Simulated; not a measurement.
Subject: the energy of one form of Si over another. The value is E(A) − E(B), in meV per atom.

A: Si (type-II clathrate framework with empty cages, Fd-3m), 34 atoms in the cell, built by hand and relaxed, k-point mesh 4×4×4 on the run's own vectors.
```
Si
1.0
    0.00000     7.37176     7.37176
    7.37176     0.00000     7.37176
    7.37176     7.37176     0.00000
Si
34
Cartesian
 11.05765  11.05765  11.05765
  7.37176   7.37176   7.37176
 12.41482  12.41482  12.41482
  6.01459   6.01459   6.01459
 12.41482   9.70047   9.70047
  8.72894   8.72894   6.01459
  9.70047  12.41482   9.70047
  6.01459   8.72894   8.72894
  9.70047   9.70047  12.41482
  8.72894   6.01459   8.72894
  7.43882  10.21003  11.90526
 11.90526   7.43882  10.21003
 10.21003  11.90526   7.43882
 10.99059   6.52415   8.21938
  6.52415   8.21938  10.99059
  8.21938  10.99059   6.52415
 14.67648  11.90526  11.90526
 10.21003  14.67648  10.21003
 11.90526  10.21003   7.43882
 10.99059   8.21938   6.52415
  6.52415   6.52415   3.75294
  8.21938   3.75294   8.21938
  7.43882  11.90526  10.21003
 11.90526  14.67648  11.90526
 10.21003  10.21003  14.67648
  3.75294   6.52415   6.52415
  8.21938   8.21938   3.75294
  6.52415  10.99059   8.21938
 14.67648  10.21003  10.21003
 10.21003   7.43882  11.90526
 11.90526  11.90526  14.67648
  3.75294   8.21938   8.21938
  8.21938   6.52415  10.99059
  6.52415   3.75294   6.52415
```

B: Si (diamond, Fd-3m), 2 atoms in the cell, k-point mesh 10×10×10 on the run's own vectors.
```
CELL_PARAMETERS angstrom
      0.00000     2.73485     2.73485
      2.73485     0.00000     2.73485
      2.73485     2.73485     0.00000
ATOMIC_POSITIONS crystal
  Si 0.75000 0.75000 0.75000
  Si 0.50000 0.50000 0.50000
```

All numbers come from an electronic-structure code, plane waves with PAW, its PAW set soft_1, cutoff 420 eV, 500 eV for r2SCAN. The structures are at rest with PBE; other levels are single points on them. HSE06 runs on coarser k-point meshes, mended by the PBE difference between the two meshes. Neutral cells; Fermi-Dirac smearing of at most 0.05 eV in the solids, energies taken to zero width. The lattices are those relaxed with PBE, so at other levels the solids can be strained, which adds to the spread. Larger cells are relaxed from a start prepared with the learned potential CHGNet, on a coarser mesh till forces fall under 0.03 eV/Å, which some starts already meet. A dispersion term (D3(BJ), or D4 for r2SCAN) was computed beside these levels and is taken off wherever the name lacks it. Nuclei at rest; no vibrational terms. Cells are local rest points, mostly with their start's symmetry. No phonons were computed, so the higher form may be unstable once its symmetry is let go.

Task: Predict the value from r2SCAN.

Result: 81 meV/atom for A less B, so Si (diamond, Fd-3m) (B) lies lower.

Task: How does the value move with the functional?

Result: 
| Level | value (meV/atom) | less r2SCAN |
|---|---|---|
| PBE | 51 | -30 |
| HSE06 | 65 | -16 |

The levels shown span 30 meV/atom, from PBE (51) to r2SCAN (81).
